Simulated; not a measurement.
GaP under load (space group I-4m2), PBEsol with spin-orbit coupling, rigid bands. Condition of this run: uniaxial stress zz = 2 GPa (compression positive) (the target of the relaxation). Band gap 1.17 eV, N_c = 1.20e19 cm⁻³ and N_v = 5.66e18 cm⁻³ at 300 K, conductivity masses along y (a = (0.00, 2.74, 2.66) Å; b = (2.74, 0.00, 2.66) Å; c = (2.74, 2.74, 0.00) Å) of 0.245 mₑ (electrons) and 0.427 mₑ (holes). Take k_BT = 0.02585 eV.

### Question
What thermal injection velocity √(2k_BT/πm) limits a ballistic channel along the direction named?

### Answer
1.09e7 cm/s for electrons and 8.23e6 cm/s for holes, a ratio of √(m_h/m_e) = 1.32, for dilute carriers.

### Question
A film of it is 2 nm thick, with its normal along the direction named. Estimate the confinement energies in an infinite well.

### Answer
ħ²π²/(2m t²) = 0.376 eV·nm²/(m/mₑ × t²) gives 384 meV for electrons and 220 meV for holes, so the gap would widen to about 1.77 eV. Finite barriers and nonparabolic bands lower this, and with several valleys or bands the heaviest mass along the normal sets the lowest level, not this average.

### Question
What built-in voltage has an abrupt junction with N_A = 1e16 and N_D = 1e18 cm⁻³, all dopants ionised?

### Answer
V_bi = E_g/e − (k_BT/e) ln(N_c N_v/(N_A N_D)) = 1.17 − 0.02585 × 8.82 = 0.94 V, for the computed gap.

Rigid bands with the computed gap; masses take one relaxation time for all states.
